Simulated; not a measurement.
Base system: PtSe2 in the CdI2 type structure (space group P-3m1, No. 164; a = 3.7385 Å, c = 4.6350 Å; layered; relaxed with 0.1 eV smearing). Axes: x lies along a and z along c of the hexagonal cell.

The values are results of PBEsol-D3(BJ)/PAW, no spin-orbit coupling, not measurements.

Now apply this change: the cell is stretched by 1.00 % along z with no lateral relaxation; the atoms relax in the strained cell.

Problem. Predict the stress tensor and what it implies for the stiffness.

Solution. Stress of the strained cell less that of the base (GPa, compression positive):
```
   -0.6     0.0     0.0
    0.0    -0.6     0.0
    0.0     0.0    -0.9
```

Then −Δσ_ii/ε with ε = 0.0100 gives relaxed-ion elastic constants: C33 ≈ 86 GPa, C13 ≈ 55 GPa and C23 ≈ 55 GPa.

No phonon test of stability was made. The final runs are not spin-polarised.
